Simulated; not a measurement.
# Element substitutions in ZnInGaO4

Start from ZnInGaO4 (space group R3m, No. 160; a = 3.315 Å, c = 25.754 Å (hexagonal axes)). This is an ordered model: in the real crystal, Ga and Zn share their sites at random.

Each row replaces one element on all its sites; cell and atoms are relaxed.

Levels (PAW, earlier PAW set): PBEsol (420 eV, spin-orbit coupling left out); r2SCAN (500 eV, no spin-orbit coupling); PBEsol+SOC (420 eV, with spin-orbit coupling).

Band gaps by level, all at the geometries relaxed with PBEsol:

```
case      PBEsol   r2SCAN  PBEsol+SOC
-------  -------  -------  ----------
base     1.17 eV  1.74 eV     1.15 eV
In → Ag     zero     zero        zero
In → Sb  0.30 eV        …     0.27 eV
```

**Question.** Complete the table.

**Answer.** 
- In → Sb, r2SCAN: 0.54 eV

Single points use the geometry relaxed with PBEsol. The spin-orbit shifts are approximate. With Sb present, leaving out spin-orbit coupling can change the band edges. No phonon test of stability was made. All cells kept R3m symmetry, which leaves Sb(III) in a nearly regular octahedron of O; a distortion driven by its lone pair was not tried and could change the gap. As relaxed here, ZnGaAgO4 and ZnGaSbO4 are hypothetical phases, not in the database extracts checked. No Hubbard U is applied, and correlation can decide whether such a compound is a metal. None of the runs is spin-polarised: the zero gap of ZnGaAgO4 is that of a non-magnetic state, and a magnetic state of Ag(III) (d8), which could open a gap, was not tried. The small gap of ZnGaSbO4 changes with the level of theory.
